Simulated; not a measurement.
**A self-consistent single point of a sheet of PtS2 (3 atoms in the cell) with the unnamed code**

Method: PBE, PAW files (plane waves; the unnamed code).

This input was run:

Unnamed-code input:
```yaml
crystal:
  lattice:
    - [3.35402500, 0.00000000, 0.00000000]
    - [-1.67701300, 2.90467100, 0.00000000]
    - [0.00000000, 0.00000000, 16.79262400]
  atoms:
    - { symbol: Pt, position_ang: [0.00000000, 0.00000000, 8.39631200] }
    - { symbol: S, position_ang: [-0.00000201, 1.93644830, 9.79261869] }
    - { symbol: S, position_ang: [1.67701401, 0.96822270, 7.00000531] }
basis:
  ecutwfc: 420.0 eV
kpoints:
  mp_grid:
    grid: [11, 11, 1]
hamiltonian:
  xc: pbe
  pseudopotentials:
    paw: { folder: ./paw }
    kind: paw
scf:
  occupations:
    method: fermi_dirac
    width: 0.1 eV
output:
  forces: true
  eigenvalues: true
  stress: true
```

The program printed (abridged):

```
WARN the atoms were moved onto the symmetric positions of the space group found under crystal.symmetry.tolerance 1.0e-5 (fractional …
WARN dft: RAYON_NUM_THREADS=1 ignored (pool sized by the plan → 1); use --threads N
Pseudopotentials: kind: paw
Pseudopotential: Pt, paw, valence charge 18
Pseudopotential: S, paw, valence charge 6
Crystal: 3 atoms, lattice volume = 163.599 Å³
Basis set: ecut = 420 eV, 3237 PW (Γ), exchange–correlation on 48×48×240 points (8 copies of the dense FFT grid, shifted against one another)
Bands: 19, of which v1, the nominal top of the filled ones, is band 15 counted from 1 (14 counted from 0)
Symmetry: 12 space group operations
Space group: P-3m1 (ITA 164), of the structure as read, at distance tolerance 5.5e-5 Å
k-points: 16 of 121
Initial density: superposition of atomic densities (neutral atoms: chi_scale 0, normalization atom)
Initial wavefunctions: pseudopotential atomic-orbital guess
Eigensolver: davidson
Functional: x = pbe(κ = 0.804, μ = 0.2195149727645171), c = pbe(β = 0.06672455060314922)
SCF iter   1: F=—  HF=-14330.881477 eV  |F-HF|=—  |Δ(HF+E_count)|=         —  Δρ=5.85e-2  dr2=6.74e0  ethr=3.10e-3  ⟨swp⟩=9.2  Hψ=2106  notcnv=0
all-band conjugate gradients solve this SCF's bands
preconditioner: auto → none
SCF iter   2: F=—  HF=-14332.179155 eV  |F-HF|=—  |Δ(HF+E_count)|=    1.30e0  Δρ=5.87e-2  dr2=1.30e1  ethr=3.10e-3  ⟨swp⟩=4.7  Hψ=1050  notcnv=0
SCF iter   3: F=—  HF=-14329.754301 eV  |F-HF|=—  |Δ(HF+E_count)|=    2.42e0  Δρ=1.84e-2  dr2=7.96e-1  ethr=3.10e-3  ⟨swp⟩=4.6  Hψ=888  notcnv=0
SCF iter   4: F=—  HF=-14329.623460 eV  |F-HF|=—  |Δ(HF+E_count)|=   1.31e-1  Δρ=5.35e-3  dr2=3.56e-2  ethr=2.65e-3  ⟨swp⟩=3.4  Hψ=607  notcnv=0
SCF iter   5: F=—  HF=-14329.618486 eV  |F-HF|=—  |Δ(HF+E_count)|=   4.97e-3  Δρ=7.09e-4  dr2=9.43e-4  ethr=1.19e-4  ⟨swp⟩=2.6  Hψ=478  notcnv=0
SCF iter   6: F=—  HF=-14329.618361 eV  |F-HF|=—  |Δ(HF+E_count)|=   1.25e-4  Δρ=1.11e-4  dr2=8.35e-6  ethr=3.14e-6  ⟨swp⟩=2.6  Hψ=535  notcnv=0
SCF iter   7: F=—  HF=-14329.618328 eV  |F-HF|=—  |Δ(HF+E_count)|=   3.35e-5  Δρ=3.87e-5  dr2=4.20e-6  ethr=2.78e-8  ⟨swp⟩=2.8  Hψ=589  notcnv=0
SCF iter   8: F=—  HF=-14329.618327 eV  |F-HF|=—  |Δ(HF+E_count)|=   5.62e-7  Δρ=7.51e-6  dr2=1.16e-7  ethr=1.40e-8  ⟨swp⟩=2.4  Hψ=451  notcnv=0
SCF iter   9: F=-14329.618327 eV  HF=-14329.618327 eV  |F-HF|=5.40e-9  |Δ(HF+E_count)|=   8.09e-9  Δρ=1.59e-6  dr2=6.73e-9  ethr=3.33e-10  ⟨swp⟩=9.1  Hψ=1599  notcnv=0
SCF 1 converged in 9 iterations: F = -14329.618327 eV  dr2 = 6.73e-9
SCF converged after 9 iterations
Free energy (F): -14329.618327 eV
Harris-Foulkes:  -14329.618327 eV  (|F-HF|=5.40e-9)
Internal energy: -14329.617834 eV  (E = F + TS)
E sigma→0 (E₀):  -14329.618081 eV
Entropy (-TS):   -0.000493 eV (-0.164 meV/atom)
Fermi energy:    0.226997 eV
--- Per-component energies (eV) ---
  E_band       = -640.863243
  E_kinetic    = 807.313769
  E_local      = -16939.705360  (includes V_loc(G=0)·N_el)
  E_nonlocal   = 272.330228
  E_hartree    = 7996.150867
  E_xc         = -409.875308
  E_vxc        = -436.464695  (∫ρ·V_xc dr)
  E_paw        = -10700.615358  (= ΣΔE_a)
  E_vpaw       = -336.648429  (= ΣTr[D̂ρ^β])
  E_aug_tail   = 0.001125  (compensation charges beyond the density's cutoff)
  E_ewald      = 4644.782204
  E_smearing   = -0.000493  (= −TS)
  E_closure    = -0.000000  (closes the sum)
  Σ components = -14329.618327   (vs F -14329.618327, Δ=0.00e0)
--- Forces (eV/Å), atoms counted from 1 ---
  atom   1  Pt    -0.00000000    -0.00000000     0.00000000
  atom   2  S     -0.00000000    -0.00000000    -0.47760738
  atom   3  S      0.00000000     0.00000000     0.47760738
  max |Σ_I F_I| component: 3.28e-28 eV/Å
--- Stress (GPa, compression-positive) ---
        3.668967       0.000000      -0.000000
       -0.000000       3.668967      -0.000000
       -0.000000      -0.000000      -1.306158
  P = ⅓ Tr σ = 2.0106 GPa (20.106 kbar)
  The stress holds the Pulay correction. Without it, at fixed plane waves, as pw.x and ABINIT print it: P = 1.9956 GPa
--- Band table (eV; the first three rows and the last of 16) ---
  k-point 0: bands = ["-99.3342", "-53.5465", "-53.4154", "-53.4154", "-14.9405", "-13.1205", "-6.5842", "-5.9071", "-5.9071", "-3.6213", "-3.6213", "-2.1233", "-2.0168", "-0.5595", "-0.5595", "2.4584", "2.4584", "4.6129", "5.1321"]
  k-point 1: bands = ["-99.3341", "-53.5460", "-53.4188", "-53.4162", "-14.8216", "-13.1095", "-6.4603", "-5.9838", "-5.8477", "-3.7955", "-3.6963", "-2.3411", "-1.8365", "-0.6447", "-0.5071", "1.9574", "2.3319", "4.8427", "5.2899"]
  k-point 2: bands = ["-99.3339", "-53.5448", "-53.4278", "-53.4185", "-14.4829", "-13.0797", "-6.2124", "-6.0064", "-5.7144", "-4.4048", "-3.8050", "-2.7608", "-1.5579", "-0.7619", "-0.4953", "1.1836", "2.1151", "5.3772", "5.7084"]
  k-point 15: bands = ["-99.3330", "-53.5400", "-53.4490", "-53.4409", "-12.8983", "-12.7779", "-6.5176", "-6.0967", "-5.7047", "-4.5005", "-4.3775", "-3.4305", "-2.7436", "-1.4048", "-1.2424", "1.1779", "1.6881", "5.5993", "7.5926"]
```

The run converged in 9 iterations.

The starting cell was generated: these elements placed on a structure prototype, without a prior relaxation; it need not be a known phase or ordering of this composition. Its lattice was rescaled in the plane by a random factor within 2.5 % of one. Spin-orbit coupling is off. Another mesh or the band path of this cell gives a smaller gap than this run's 11×11×1 mesh, so a gap taken from these k-points is too large.
